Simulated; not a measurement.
## The (0001) surface of TiB2 in its 1x1 cell (cut with top plane Ti, bottom plane 2 B), outermost plane spacing 1.61 Å in the ideal cut

The numbers are results of PBE (plane waves to 420 eV, PAW), not measurements.

Model: 18-atom slab, B12Ti6, 17.7 Å thick at the start, 14x14x1 mesh, Fermi-Dirac 0.1 eV, dipole correction, all atoms relaxed; start symmetry kept, larger cells not searched; no spin, no spin-orbit, no U.

```json
{
 "surface energy (mean of two unlike faces)": "4.17 J/m^2",
 "surface energy before relaxation (mean of two unlike faces)": "4.25 J/m²",
 "work_function_of_the_top_face": "4.65 eV",
 "energy_released_by_relaxation": "0.086 eV",
 "cost": "about 110 core-seconds (a rough figure)"
}
```
